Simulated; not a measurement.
## Tl, response to strain

Base system: Tl in the hcp (Mg type) structure (space group P6_3/mmc, No. 194; a = 3.555 Å, c = 5.516 Å; relaxed with 0.1 eV smearing). Axes: x lies along a and z along c of the hexagonal cell.

Strains are applied to the cell and any free atomic positions relax; under biaxial strain the out-of-plane vector relaxes too.

Level of theory: Kohn–Sham DFT with the r2SCAN functional, run with PAW and 500 eV plane waves, spin-orbit coupling left out, earlier PAW set.

Notes on the quantities. energy relative to the base: free energy F; pressure: mean of the normal stresses, compression positive.

| case | energy relative to the base | shortest interatomic distance | space group | pressure |
|---|---|---|---|---|
| base | 0 meV/atom | 3.438 Å | P6_3/mmc (No. 194) | 0.0 GPa |
| biaxial strain +0.26 %, plane normal [001], relaxed out of plane | – | 3.436 Å | P6_3/mmc (No. 194) | -0.1 GPa |
| isotropic strain +3.89 % | +35 meV/atom | 3.572 Å | P6_3/mmc (No. 194) | -2.7 GPa |
| isotropic strain +3.95 % | +36 meV/atom | 3.574 Å | P6_3/mmc (No. 194) | -2.7 GPa |
| uniaxial strain ε_xx = +2.95 % | +2.6 meV/atom | 3.449 Å | Cmcm (No. 63) | -0.8 GPa |
| uniaxial strain ε_yy = −0.38 % | +0.1 meV/atom | 3.433 Å | Cmcm (No. 63) | 0.1 GPa |
| uniaxial strain ε_yy = −0.31 % | 0.0 meV/atom | ? | Cmcm (No. 63) | 0.1 GPa |
| uniaxial strain ε_zz = −5.43 % | +18 meV/atom | 3.319 Å | P6_3/mmc (No. 194) | 2.4 GPa |
| uniaxial strain ε_zz = −1.35 % | +1.0 meV/atom | 3.408 Å | P6_3/mmc (No. 194) | 0.5 GPa |
| tensor shear ε_xz = −0.46 % | +0.1 meV/atom | 3.425 Å | C2/c (No. 15) | 0.0 GPa |

Question: Complete the table.

Answer: 
- uniaxial strain ε_yy = −0.31 %, shortest interatomic distance: 3.434 Å

Whether these cells are dynamically stable was not tested.
